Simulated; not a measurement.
# C on the 1x1 (110) surface of 3C silicon carbide (cut with top plane C + Si), one in a 2x2 cell, started at the site 'over C at depth 1.5 Å'

Host crystal: 3C silicon carbide, with a band gap (PBE, scalar-relativistic without spin-orbit coupling).

These are PBE (plane waves to 420 eV, PAW) values and carry that method's errors.

Model: 49-atom slab, 7.7 Å thick at the start under the adsorbate (thin: gaps and levels are the slab's own), 3x3x1 mesh, Fermi-Dirac 0.01 eV, dipole correction, 24 atoms held, the rest relaxed; held to the start's symmetry, so lower structures may exist; spin-polarised, no spin-orbit, no U, no dispersion correction. The slab shows no gap over 0.04 eV on its mesh. The total moment fell to 0.04 μB a cell, but spin density of both signs remains (absolute magnetization 1.19 μB a cell). At the end it is bonded to 2 C + Si. In PBE this state lies 2.18 eV over the lowest of the starts that converged ('top C', where the adsorbate paired with a surface C atom).

- energy of the end state, in which the adsorbate bonds to two C atoms at 1.58 Å each, against an atom of graphite: 81.6 kcal/mol
- change of the step from the bottom to the top vacuum level, against the clean slab: -0.14 eV
- energy released by relaxation: 2.56 eV
- height of the binding atom over the mean of the host atoms within 0.3 Å of the top one: 0.416 Å
- largest move of a host atom: 0.58 Å
- note: in the relaxation the adsorbate left its starting site by 1.1 Å
- cost: roughly 26 core-minutes

A negative adsorption energy means that the adsorbate is more stable on the surface than in its reference.
